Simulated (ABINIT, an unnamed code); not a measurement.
An unnamed-code input for a self-consistent single point of NaH₂Pd₃ (Cmmm, 6 atoms in the cell) (DFT, PBEsol, plane waves, PAW files made with PBE):

Unnamed-code input:
```yaml
# NaH2Pd3
crystal:
  lattice:
    - [2.826570, -4.310305, 0.000000]
    - [2.826570, 4.310305, 0.000000]
    - [0.000000, 0.000000, 2.813560]
  atoms:
    - { symbol: Na, position: [0.500000, 0.500000, 0.000000] }
    - { symbol: H, position: [0.215630, 0.784370, 0.000000] }
    - { symbol: H, position: [0.784370, 0.215630, 0.000000] }
    - { symbol: Pd, position: [0.000000, 0.000000, 0.000000] }
    - { symbol: Pd, position: [0.500000, 0.000000, 0.500000] }
    - { symbol: Pd, position: [0.000000, 0.500000, 0.500000] }
basis:
  ecutwfc: 420.0 eV
kpoints:
  mp_grid: { grid: [5, 5, 8] }
hamiltonian:
  xc: pbesol
  pseudopotentials: { paw: { folder: ./paw }, kind: paw }
scf:
  occupations: { method: fermi_dirac, width: 0.1 eV }
output:
  forces: true
  eigenvalues: true
  stress: true
```

**Question.** Translate this input to ABINIT.

**Answer.** One input that does it (others would too):

```
# NaH2Pd3, JTH v2.0 PBE PAW
pp_dirpath "./"
pseudos "Na.GGA_PBE-JTH.xml, H.GGA_PBE-JTH.xml, Pd.GGA_PBE-JTH.xml"
acell 5.1544376180 5.1544376180 2.8135600000 Angstrom
rprim
         0.5483760227   -0.8362318684    0.0000000000
         0.5483760227    0.8362318684    0.0000000000
         0.0000000000    0.0000000000    1.0000000000
natom 6
ntypat 3
znucl 11 1 46
typat 1 2 2 3 3 3
xred
         0.5000000000    0.5000000000    0.0000000000
         0.2156300000    0.7843700000    0.0000000000
         0.7843700000    0.2156300000    0.0000000000
         0.0000000000    0.0000000000    0.0000000000
         0.5000000000    0.0000000000    0.5000000000
         0.0000000000    0.5000000000    0.5000000000
ecut 30
pawecutdg 60
pawxcdev 0
ixc -116133
occopt 3
tsmear 0.00367493
nband 42
kptopt 1
ngkpt 5 5 8
nshiftk 1
shiftk 0 0 0
nstep 80
tolvrs 1.0e-11
prtwf 0
prtden 0
```

Basis, cutoffs, solver keys and any potentials are the target program's own. This input uses DFT, PBEsol, plane waves, PAW (JTH v2.0 PBE PAW, files made for PBE).

The starting cell comes from a database of computed structures (which also holds hypothetical and non-ambient phases and stackings), without a prior relaxation at this level.
